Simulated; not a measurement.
HfO2, pressure series

The parent structure is HfO$_{2}$ (space group P4_2/nmc, No. 137; a = 3.568 Å, c = 5.167 Å).

Cell and atoms are relaxed at each pressure.

Level of theory: PBEsol, PAW, cutoff 420 eV, no SOC, earlier PAW set.

```
pressure (GPa)  volume per atom (Å³/atom)
--------------  -------------------------
-2                                 11.076
-1                                 11.017
0                                  10.960
3                                  10.799
15                                      ?
30                                  9.791
50                                  9.294
```

### Question
Fit the third-order Birch–Murnaghan form P(V) = (3B₀/2)[(V₀/V)^(7/3) − (V₀/V)^(5/3)]·[1 + (3/4)(B₀′ − 4)((V₀/V)^(2/3) − 1)] (squares taken in P) to the rows shown and predict the withheld row.

### Answer
Least squares on the printed values gives V₀ = 10.960 Å³/atom, B₀ = 200 GPa, B₀′ = 5.1; this predicts 10.282 Å³/atom, and the run gives 10.279 Å³/atom, 0.003 lower.

Load acts through the strain it causes; cell and atoms are relaxed under it. No phonon test of stability was made. Competing high-pressure phases were not computed. This is not the structure that HfO2 has at room temperature and ambient pressure.
